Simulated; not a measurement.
Three (11-20) junctions of the wurtzite type, all on the lattice of GaN.

Plane-wave PAW runs of the program at 420 eV without spin–orbit coupling: superlattices relaxed at PBE give the line-up of the potential, and HSE06 the edges of the strained bulks, on coarser meshes and at the points of PBE's edges. Conduction edges are the lowest valleys, and lattices are PBE's, which mostly lie over measured ones. Materials are held in the type named, stable or not, and perovskites are cubic and untilted by symmetry.

```
junction      valence offset (eV)  conduction offset (eV)
------------  -------------------  ----------------------
GaN less AlN                +0.62                   -1.19
ZnO less GaN                -0.87                   -1.38
```

What does the direct junction give for ZnO less AlN, and how well does transitivity hold?

Valence -0.59 eV and conduction -2.91 eV. The two steps sum to -0.25 eV for the valence edge, so the direct junction departs by -0.34 eV. The bulk edges cancel in the sum, so the departure lies in the three line-ups (interface dipoles, layer thickness, mesh).
